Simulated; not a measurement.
Free (100) slabs of germanium with both faces' surface atoms paired into dimers (2×1) and one H on each of these atoms, in the program (plane waves, PAW), at the bulk's in-plane lattice; atoms relaxed with PBE, other levels single points on them (HSE06 on coarser meshes, which can miss the band edges, so that its gaps scatter and can come out too wide). Band gaps and levels are read on the runs' k-meshes; no spin-orbit coupling. A dash marks a level that was not run, shows no clear gap or is spoilt by its coarse mesh.

| atomic planes | thickness (Å) | PBE gap (eV) | valence edge under vacuum (eV) | conduction edge under vacuum (eV) | r2SCAN gap (eV) | HSE06 gap (eV) |
|---|---|---|---|---|---|---|
| 2 | 1.4 | 1.17 | 4.67 | 3.50 | 1.41 | 1.81 |
| 4 | 4.2 | 0.87 | 4.78 | 3.92 | 1.14 | 1.44 |
| 6 | 6.9 | 0.37 | 4.76 | 4.40 | 0.63 | 1.02 |
| 8 | 9.8 | 0.71 | 4.74 | 4.03 | 0.98 | 1.21 |
| 10 | 12.6 | 0.58 | 4.65 | 4.07 | 0.86 | – |
| 12 | 15.5 | 0.53 | 4.57 | 4.04 | [?] | 0.98 |
| 16 | 21.2 | 0.39 | 4.47 | 4.07 | 0.65 | – |
| 20 | 27.0 | 0.27 | 4.41 | 4.14 | 0.53 | – |
| 24 | 32.7 | – | – | – | 0.47 | – |
| 32 | 44.3 | – | – | – | [?] | – |

### Question
Fill in the missing entries.

### Answer

- 12, r2SCAN gap (eV): 0.79
- 32, r2SCAN gap (eV): 0.35

The program is an electronic-structure code.
